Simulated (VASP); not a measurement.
# NaF: band gap against strain

NaF (rock salt, Fm-3m, 12.913 Å³/atom and stress up to 0.03 GPa in the relaxed cell, cube axes along x, y and z) under an equal strain ε along x and y, with z held. PBE in VASP (plane waves, PAW), 600 eV, 12×12×12 Γ-centred mesh, Gaussian smearing 0.05 eV; ions are relaxed, or left where forces stay under 0.02 eV/Å, within the symmetry of each cell. Gaps are the smallest on the run's k-mesh, which can miss an edge that lies off it, without spin-orbit coupling; in all rows the valence edge lies at Γ and the conduction edge at Γ.

Here s stands for strain and Eg for gap.

| strain (%) | gap (eV) |
|---|---|
| 0.00 | 6.104 |
| 0.50 | 6.053 |
| 1.00 | 6.002 |
| 1.50 | 5.952 |
| 3.00 | ? |

The 4 complete rows are fitted with a straight line, Eg against s. Means: s 0.75000, Eg 6.0277. About the means, the sum of products is -0.12675 and the sum of squares of s is 1.2500; the slope is their ratio. Least squares gives Eg = 6.1038 - 0.10140·s. Residuals (row less fit): 0.0002, -0.0001, -0.0004, 0.0003; standard error 0.0004 (degrees of freedom: 2). Over these rows the gap moves by -10.14 ± 0.03 eV per unit strain.

### Question
Estimate the missing Eg (s = 3.00); what did the run itself give?

### Answer
Eg = 6.1038 - 0.10140 × 3.0 = 5.7996 eV. The calculation gives 5.807 eV, 0.0074 eV above the prediction (2.5 % of the range of Eg once this row is included). The row lies outside the fitted rows, so this is an extrapolation. The scatter of the fitted rows lies at the last printed digit.

A polynomial of degree 2 through the 6 other runs of the series gives 5.808 there, so most of the miss is curvature that the fit leaves out. Rows are the converged runs of the series near zero and its far end, less any whose ions stayed unrelaxed beside relaxed ones; series whose fitted rows scatter by over a few per cent of the range, as at a crossing or softening among them, aren't shown in this form. Most that stay on the fit to the last digits aren't either.
